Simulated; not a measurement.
**Pressure series in ScCuO2**

Take ScCuO2 (space group P6_3/mmc, No. 194; a = 3.2028 Å, c = 11.2844 Å) as the base.

Cell and atoms are relaxed at each pressure.

Computed with PBEsol, scalar-relativistic without spin-orbit coupling.

| change | width of the top valence band | c/a ratio | lattice parameter a | band gap |
|---|---|---|---|---|
| base | 0.60 eV | 3.523 | 3.203 Å | 2.33 eV |
| pressure −2 GPa | 0.58 eV | 3.507 | 3.224 Å | 2.34 eV |
| pressure −1 GPa | 0.59 eV | 3.515 | 3.213 Å | 2.33 eV |
| pressure 0.3 GPa | 0.61 eV | 3.526 | 3.200 Å | 2.33 eV |
| pressure 0.7 GPa | 0.61 eV | 3.529 | 3.196 Å | 2.33 eV |
| pressure 1.5 GPa | 0.62 eV | 3.535 | 3.188 Å | 2.32 eV |
| pressure 3 GPa | 0.63 eV | 3.547 | 3.174 Å | 2.31 eV |
| pressure 5 GPa | 0.65 eV | 3.563 | 3.156 Å | 2.30 eV |
| pressure 7.5 GPa | 0.67 eV | 3.582 | 3.134 Å | 2.29 eV |
| pressure 10 GPa | 0.69 eV | 3.600 | 3.114 Å | 2.27 eV |

Load acts through the strain it causes; cell and atoms are relaxed under it. Whether these cells are dynamically stable was not tested. Competing high-pressure phases were not computed. No Hubbard U is applied. All final runs are without spin polarisation.
